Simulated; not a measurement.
**TiC: response to strain**

Consider TiC in the rock salt structure (space group Fm-3m, No. 225; relaxed with 0.1 eV smearing).

```yaml
crystal:
  lattice:
    - [0.00000, 2.14668, 2.14668]
    - [2.14668, 0.00000, 2.14668]
    - [2.14668, 2.14668, 0.00000]
  atoms:
    - { symbol: C, position: [0.00000, 0.00000, 0.00000] }
    - { symbol: Ti, position: [0.50000, 0.50000, 0.50000] }
```

Cartesian axes are those of the cell as printed.

Strains are applied to the cell and any free atomic positions relax; under stress the whole cell relaxes.

Level of theory: DFT with PBEsol, PAW potentials and a 420 eV plane-wave cutoff, no spin-orbit coupling.

Notes on the quantities. energy relative to the base: free energy F.

| case | energy relative to the base | shortest interatomic distance |
|---|---|---|
| base | 0 meV/atom | 2.147 Å |
| isotropic strain −4.94 % | +0.211 eV/atom | 2.041 Å |
| uniaxial strain ε_yy = −1.27 % | +2.9 meV/atom | 2.119 Å |
| uniaxial strain ε_zz = −0.62 % | [?] | 2.133 Å |
| uniaxial stress, 0.5 GPa tension along x | 0.0 meV/atom | 2.146 Å |
| uniaxial stress, 8 GPa compression along z | +3.5 meV/atom | 2.116 Å |

Task: Complete the table.

Result: 
- uniaxial strain ε_zz = −0.62 %, energy relative to the base: +0.7 meV/atom

Stability under load was not tested beyond the relaxation. The final runs are not spin-polarised.
